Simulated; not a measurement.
The parent structure is CdS in the zinc blende structure (space group F-43m, No. 216; a = 5.927 Å).

Levels (PAW): PBE (420 eV, spin-orbit coupling left out); HSE06 (420 eV, no spin-orbit coupling).

Its gap is 1.04 eV with PBE and 2.04 eV with HSE06.

Perturbation: cell and atoms relaxed at a pressure of 100 GPa.

With PBE the gap becomes 1.80 eV.

Problem. If the HSE06 correction stayed the same, what would the HSE06 gap be, and what does the HSE06 run give?

Solution. A rigid correction of +1.00 eV gives 2.80 eV. The HSE06 run gives 2.84 eV, so the correction itself changes by +0.04 eV.

Single points use the geometry relaxed with PBE. Load acts through the strain it causes; cell and atoms are relaxed under it. No phonon test of stability was made. Tetrahedral semiconductors of this kind turn to denser phases somewhere between about 1 and 50 GPa; those were not computed, so compressed cells here can lie past the real transition.
